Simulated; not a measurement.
**Fe under a change: Fe → Ru**

The parent structure is Fe in the bcc (W type) structure (space group Im-3m, No. 229; a = 2.8318 Å; ferromagnetic).

Modification: Ru takes the place of Fe on all its sites, then cell and atoms are relaxed.

The values are results of PBE, no spin-orbit coupling, not measurements. k-mesh 21×21×21 (Γ-centred); smearing 0.05 eV (Fermi–Dirac), for the changed cell.

```json
[
 {"quantity": "volume per atom", "base": "11.35 Å³", "changed": "14.23 Å³", "shift": "+2.88 Å³"},
 {"quantity": "density", "base": "8.17 g/cm³", "changed": "11.79 g/cm³", "shift": "+3.627 g/cm³"},
 {"quantity": "lattice parameter a", "base": "2.832 Å", "changed": "3.053 Å", "shift": "+0.221 Å"},
 {"quantity": "space group", "base": "Im-3m (No. 229)", "changed": "Im-3m (No. 229)", "shift": "–"},
 {"quantity": "shortest interatomic distance", "base": "2.452 Å", "changed": "2.644 Å", "shift": "+0.192 Å"},
 {"quantity": "band gap", "base": "zero", "changed": "zero", "shift": "–"}
]
```

Final structure:

```yaml
crystal:
  lattice:
    - [-1.52658, 1.52658, 1.52658]
    - [1.52658, -1.52658, 1.52658]
    - [1.52658, 1.52658, -1.52658]
  atoms:
    - { symbol: Ru, position: [0.00000, 0.00000, 0.00000] }
```

Other magnetic orders, which the real material may have, were not ruled out. No phonon test of stability was made. As relaxed here, Ru is a hypothetical phase, not in the database extracts checked. Spin-polarised in the final run: base; the other runs are not. Ru has a high density of states at the Fermi level and may be magnetic at this level.
